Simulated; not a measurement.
# Response to strain in MoSi2

Take MoSi₂ (space group I4/mmm, No. 139; a = 3.217 Å, c = 7.875 Å; relaxed with 0.1 eV smearing) as the base. Axes: x, y, z lie along a, b, c of the conventional cell.

Strains are applied to the cell and any free atomic positions relax; under biaxial strain the out-of-plane vector relaxes too; under stress the whole cell relaxes.

The values are results of DFT with PBE, PAW potentials and a 420 eV plane-wave cutoff, scalar-relativistic without spin-orbit coupling, not measurements.

Notes on the quantities. pressure: mean of the normal stresses, compression positive; energy relative to the base: free energy F.

```csv
variant,pressure,space group,largest internal atomic displacement,energy relative to the base
base,0.0 GPa,I4/mmm (No. 139),–,0 meV/atom
"biaxial strain +1.48 %, plane normal [001]",-4.4 GPa,I4/mmm (No. 139),–,+8.4 meV/atom
isotropic strain −4.70 %,40.8 GPa,I4/mmm (No. 139),0.014 Å,+0.204 eV/atom
isotropic strain −3.12 %,24.1 GPa,I4/mmm (No. 139),0.010 Å,+85 meV/atom
isotropic strain −0.81 %,5.3 GPa,I4/mmm (No. 139),0.003 Å,+5.3 meV/atom
uniaxial strain ε_xx = −1.64 %,3.4 GPa,Immm (No. 71),0.002 Å,+4.6 meV/atom
uniaxial strain ε_xx = +2.38 %,-4.3 GPa,Immm (No. 71),0.002 Å,+9.0 meV/atom
tensor shear ε_yz = +0.98 %,0.1 GPa,C2/m (No. 12),0.003 Å,+3.1 meV/atom
"uniaxial stress, 1 GPa tension along z",–,I4/mmm (No. 139),–,+0.1 meV/atom
tensor shear ε_yz = −1.29 %,0.1 GPa,C2/m (No. 12),…,…
```

**Question.** Some entries are withheld; estimate them.

**Answer.** 
- tensor shear ε_yz = −1.29 %, largest internal atomic displacement: 0.004 Å
- tensor shear ε_yz = −1.29 %, energy relative to the base: +5.5 meV/atom

Beyond what the load breaks, stability against distortions was not tested. All final runs are without spin polarisation.
